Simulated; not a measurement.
**CeO2: thickness series**

The parent structure is CeO2 in the fluorite structure (space group Fm-3m, No. 225; a = 5.4374 Å). Axes: x, y, z lie along the cube axes.

Free-standing slabs (3 atom(s) a layer) normal to [111] with 15 Å of vacuum; in-plane cell held at bulk. The atoms are relaxed in the slabs of 2 layers and more; the 1-layer slab keeps the bulk positions.

Computed with r2SCAN, spin-orbit coupling left out.

Notes on the quantities. excess energy per area of both faces: slab less bulk energy over the cell's area: twice a surface energy.

| case | thickness between the outermost nuclei | excess energy per area of both faces | smallest direct gap |
|---|---|---|---|
| base | – | – | 2.30 eV |
| 1 layer | 1.57 Å | – | ? |
| 2 layers | 4.60 Å | ? | ? |
| 3 layers | 7.75 Å | 1.73 J/m² | 2.21 eV |
| 4 layers | 10.89 Å | 1.73 J/m² | 2.21 eV |
| 5 layers | 14.02 Å | 1.73 J/m² | 2.21 eV |
| 6 layers | 17.16 Å | 1.73 J/m² | 2.21 eV |

### Question
What belongs in the blanks?

### Answer

- 1 layer, smallest direct gap: 2.16 eV
- 2 layers, excess energy per area of both faces: 1.72 J/m²
- 2 layers, smallest direct gap: 2.17 eV

The excess energy carries the mismatch between the slab's and the bulk's meshes. No phonon test of stability was made. The final runs are not spin-polarised, as suits Ce⁴⁺ with its empty 4f shell.
